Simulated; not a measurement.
# Cubic perovskite RbCdF₃: properties by level of theory

| level (code) | equilibrium lattice constant a (Å) | cohesive energy (eV/atom) |
|---|---|---|
| BLYP | 4.537 | 3.27 |
| PBE | 4.494 | 3.44 |
| PBEsol | 4.411 | 3.65 |
| revPBE | 4.565 | 3.18 |
| RPBE | 4.585 | 3.18 |
| HSE06 | 4.445 | 3.35 |

Caveats: the relaxation could not lower the start's symmetry, so the cell can be a saddle point above a distorted one (BLYP, PBE, PBEsol, revPBE, RPBE, HSE06). The program's density-functional and Hartree–Fock values are scalar-relativistic unless marked +SOC, with PAW data made under PBE.

Free atoms are spin-polarised, in the lowest state found; at levels without +SOC their spin–orbit coupling is left out.

The program is a first-principles code.
